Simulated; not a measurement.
## A computed series for AlWB: alloy series

Take AlWB (space group Cmcm, No. 63) as the base.

```
CELL_PARAMETERS angstrom
      1.59698    -6.95717     0.00000
      1.59698     6.95717     0.00000
      0.00000     0.00000     3.10063
ATOMIC_POSITIONS crystal
  Al 0.69970 0.30030 0.25000
  Al 0.30030 0.69970 0.75000
  B  0.53428 0.46572 0.25000
  B  0.46572 0.53428 0.75000
  W  0.08995 0.91005 0.75000
  W  0.91005 0.08995 0.25000
```

The other end (x = 1) is AlOsB (space group Cmcm, No. 63; a hypothetical phase, not in the database extracts checked): 11.15 Å³/atom, gap zero; this end may not be an ambient phase.

Os replaces a fraction x of W; each row is one arrangement (x, atoms in the cell, starting space group or random), fully relaxed.

Calculations: plane-wave PAW DFT at the PBEsol level (unnamed code 420 eV), scalar-relativistic without spin-orbit coupling.

Notes on the quantities. mixing energy: to 0.01 eV only: unlike meshes or grids; against an end that may be hypothetical.

| case | mixing energy | volume per atom |
|---|---|---|
| base | – | 11.48 Å³ |
| x(Os) = 0.25, 12 atoms, Amm2 | 0.00 eV/atom | ___ |
| x(Os) = 0.5, 12 atoms, Pmma | +0.01 eV/atom | 11.32 Å³ |
| x(Os) = 0.5, 12 atoms, P-1 | +0.01 eV/atom | 11.27 Å³ |
| x(Os) = 0.75, 12 atoms, Pmm2 | 0.00 eV/atom | 11.25 Å³ |

### Question
Fill in the withheld entries from the trend.

### Answer

- x(Os) = 0.25, 12 atoms, Amm2, volume per atom: 11.40 Å³

Each cell is one ordered arrangement of few atoms, which overstates ordering effects compared with a random alloy. Stability against distortions was not tested. All final runs are without spin polarisation. Al2OsWB2 has a high density of states at the Fermi level and may be magnetic at this level.
